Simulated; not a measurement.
```yaml
crystal:
  lattice:
    - [10.93569, 0.00000, 0.00000]
    - [-5.46784, 9.47058, 0.00000]
    - [0.00000, 0.00000, 28.88000]
  atoms:
    - { symbol: B, position: [0.24529, 0.96347, 0.32122] }
    - { symbol: B, position: [0.19187, 0.54345, 0.32126] }
    - { symbol: B, position: [0.35158, 0.80813, 0.32126] }
    - { symbol: B, position: [0.50965, 0.06662, 0.33821] }
    - { symbol: B, position: [0.14106, 0.12186, 0.31146] }
    - { symbol: B, position: [0.29767, 0.38271, 0.31830] }
    - { symbol: B, position: [0.45655, 0.64842, 0.32126] }
    - { symbol: B, position: [0.61729, 0.91496, 0.31830] }
    - { symbol: B, position: [0.39777, 0.22235, 0.33724] }
    - { symbol: B, position: [0.55698, 0.49035, 0.33821] }
    - { symbol: B, position: [0.71818, 0.75471, 0.32122] }
    - { symbol: B, position: [0.87814, 0.01921, 0.31146] }
    - { symbol: B, position: [0.66667, 0.33333, 0.34672] }
    - { symbol: B, position: [0.82458, 0.60223, 0.33724] }
    - { symbol: B, position: [0.98079, 0.85894, 0.31146] }
    - { symbol: B, position: [0.77765, 0.17542, 0.33724] }
    - { symbol: B, position: [0.93338, 0.44302, 0.33821] }
    - { symbol: B, position: [0.08504, 0.70233, 0.31830] }
    - { symbol: B, position: [0.03653, 0.28182, 0.32122] }
    - { symbol: N, position: [0.22731, 0.82245, 0.31676] }
    - { symbol: N, position: [0.17755, 0.40485, 0.31676] }
    - { symbol: N, position: [0.33333, 0.66667, 0.32030] }
    - { symbol: N, position: [0.49411, 0.92908, 0.32334] }
    - { symbol: N, position: [0.12200, 0.98075, 0.31281] }
    - { symbol: N, position: [0.27845, 0.24117, 0.32015] }
    - { symbol: N, position: [0.43498, 0.50589, 0.32334] }
    - { symbol: N, position: [0.59515, 0.77269, 0.31676] }
    - { symbol: N, position: [0.38367, 0.08157, 0.32990] }
    - { symbol: N, position: [0.53999, 0.34790, 0.33782] }
    - { symbol: N, position: [0.69790, 0.61633, 0.32990] }
    - { symbol: N, position: [0.85875, 0.87800, 0.31281] }
    - { symbol: N, position: [0.65210, 0.19210, 0.33782] }
    - { symbol: N, position: [0.80790, 0.46001, 0.33782] }
    - { symbol: N, position: [0.96272, 0.72155, 0.32015] }
    - { symbol: N, position: [0.75883, 0.03728, 0.32015] }
    - { symbol: N, position: [0.91843, 0.30210, 0.32990] }
    - { symbol: N, position: [0.07092, 0.56502, 0.32334] }
    - { symbol: N, position: [0.01925, 0.14125, 0.31281] }
    - { symbol: Zr, position: [0.17361, 0.67522, 0.39786] }
    - { symbol: Zr, position: [0.33842, 0.02180, 0.41111] }
    - { symbol: Zr, position: [0.16375, 0.17480, 0.39881] }
    - { symbol: Zr, position: [0.32478, 0.49839, 0.39786] }
    - { symbol: Zr, position: [0.50161, 0.82639, 0.39786] }
    - { symbol: Zr, position: [0.50391, 0.34431, 0.41803] }
    - { symbol: Zr, position: [0.68339, 0.66158, 0.41111] }
    - { symbol: Zr, position: [0.82520, 0.98894, 0.39881] }
    - { symbol: Zr, position: [0.65569, 0.15961, 0.41803] }
    - { symbol: Zr, position: [0.84039, 0.49609, 0.41803] }
    - { symbol: Zr, position: [0.01106, 0.83625, 0.39881] }
    - { symbol: Zr, position: [0.97820, 0.31661, 0.41111] }
    - { symbol: Zr, position: [0.16510, 0.50917, 0.49391] }
    - { symbol: Zr, position: [0.34407, 0.83490, 0.49391] }
    - { symbol: Zr, position: [0.16478, 0.00757, 0.49584] }
    - { symbol: Zr, position: [0.31313, 0.33251, 0.49453] }
    - { symbol: Zr, position: [0.49083, 0.65593, 0.49391] }
    - { symbol: Zr, position: [0.49621, 0.16476, 0.50344] }
    - { symbol: Zr, position: [0.66856, 0.50379, 0.50344] }
    - { symbol: Zr, position: [0.84278, 0.83522, 0.49584] }
    - { symbol: Zr, position: [0.66749, 0.98063, 0.49453] }
    - { symbol: Zr, position: [0.83524, 0.33144, 0.50344] }
    - { symbol: Zr, position: [0.01937, 0.68687, 0.49453] }
    - { symbol: Zr, position: [0.99243, 0.15722, 0.49584] }
    - { symbol: Zr, position: [0.16667, 0.66667, 0.58567] }
    - { symbol: Zr, position: [0.33333, 0.00000, 0.58956] }
    - { symbol: Zr, position: [0.16667, 0.16667, 0.58695] }
    - { symbol: Zr, position: [0.33333, 0.50000, 0.58567] }
    - { symbol: Zr, position: [0.50000, 0.83333, 0.58567] }
    - { symbol: Zr, position: [0.50000, 0.33333, 0.59054] }
    - { symbol: Zr, position: [0.66667, 0.66667, 0.58956] }
    - { symbol: Zr, position: [0.83333, 0.00000, 0.58695] }
    - { symbol: Zr, position: [0.66667, 0.16667, 0.59054] }
    - { symbol: Zr, position: [0.83333, 0.50000, 0.59054] }
    - { symbol: Zr, position: [0.00000, 0.83333, 0.58695] }
    - { symbol: Zr, position: [0.00000, 0.33333, 0.58956] }
    - { symbol: Zr, position: [0.16667, 0.50000, 0.67204] }
    - { symbol: Zr, position: [0.33333, 0.83333, 0.67204] }
    - { symbol: Zr, position: [0.16667, 0.00000, 0.67284] }
    - { symbol: Zr, position: [0.33333, 0.33333, 0.67238] }
    - { symbol: Zr, position: [0.50000, 0.66667, 0.67204] }
    - { symbol: Zr, position: [0.50000, 0.16667, 0.67598] }
    - { symbol: Zr, position: [0.66667, 0.50000, 0.67598] }
    - { symbol: Zr, position: [0.83333, 0.83333, 0.67284] }
    - { symbol: Zr, position: [0.66667, 0.00000, 0.67238] }
    - { symbol: Zr, position: [0.83333, 0.33333, 0.67598] }
    - { symbol: Zr, position: [0.00000, 0.66667, 0.67238] }
    - { symbol: Zr, position: [0.00000, 0.16667, 0.67284] }
```

Computed with PBE+D3(BJ) (plane waves to 420 eV, PAW). No spin–orbit coupling. Its k-point mesh 4×4×1, Fermi–Dirac width 0.05 eV. A dipole correction is on.

**Question.** Name the layers and their stacking, and give its binding and band alignment.

**Answer.** Zr-slab (√12×√12) on hBN (√19×√19), twisted by 6.6° (the planes next to the gap being B/N below and Zr above; layers strained to one cell); the local minimum reached from a spacing of 2.1 Å, and another start can end elsewhere.
- step of the vacuum level across the stack (top less bottom) = +1.03 eV
- in-plane strain of Zr-slab against the same thin slab relaxed alone = +0.2 %
- interaction energy of the frozen layers = -99.3 meV/Å²
- interaction energy without the D3 term at this geometry = -54.4 meV/Å²
- work functions of the lower and upper faces = 3.23 and 4.25 eV
- estimate of the barrier from a rigid shift of the sheet's edges = withheld, since binding this strong or this close can mix the sheet's bands with the metal's
- work function of the Zr-slab alone, frozen as in the stack, at the face that meets hBN = 4.05 eV
- electron barrier by the Schottky–Mott rule, from the layers frozen as in the stack = 2.66 eV
